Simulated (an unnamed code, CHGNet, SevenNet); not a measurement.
KYO2 (R-3m, No. 166, 4 atoms in the primitive cell; a and c are those of the hexagonal cell; start mp-8409): properties by level of theory

```
level (code)     lattice constant a (Å)  lattice parameter c (Å)
---------------  ----------------------  -----------------------
CHGNet-r²SCAN                     3.455                   18.585
SevenNet-l3i5                     3.491                   18.788
PBEsol (unnamed code)                   3.437                   18.443
```

Caveats: the relaxation could not lower the start's symmetry, so the cell can be a saddle point above a distorted one (CHGNet-r²SCAN, SevenNet-l3i5, PBEsol). The unnamed code's density-functional and Hartree–Fock values are scalar-relativistic unless marked +SOC, with PAW data made under PBE.

Computed values are for the static lattice.

A start named mp-… is a Materials Project structure, which need not be a measured phase.

The unnamed code is an electronic-structure program.
